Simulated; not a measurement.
Take La2O3 (space group P-3m1, No. 164) as the base.

```xyz
5
Lattice="3.9065 0.0000 0.0000 -1.9532 3.3831 0.0000 0.0000 0.0000 6.0394" Properties=species:S:1:pos:R:3 pbc="T T T"
La     0.0000     2.2554     1.4817
La     1.9532     1.1277     4.5577
O      0.0000     0.0000     0.0000
O      0.0000     2.2554     3.9020
O      1.9532     1.1277     2.1375
```

Levels (PAW, earlier PAW set): PBEsol (420 eV, no spin-orbit coupling); HSE06 (420 eV, no spin-orbit coupling).

Its gap is 3.77 eV with PBEsol and 5.30 eV with HSE06.

Now apply this change: cell and atoms relaxed at a pressure of 50 GPa.

With PBEsol the gap becomes 3.60 eV.

**Question.** If the HSE06 correction stayed the same, what would the HSE06 gap be, and what does the HSE06 run give?

**Answer.** A rigid correction of +1.53 eV gives 5.13 eV. The HSE06 run gives 5.09 eV, so the correction itself changes by -0.04 eV.

Single points use the geometry relaxed with PBEsol. HSE06 was sampled on its mesh, a few special points and the semilocal edge points, so its gap is an upper bound. Load acts through the strain it causes; cell and atoms are relaxed under it. No phonon test of stability was made. No other phases were tried under pressure.
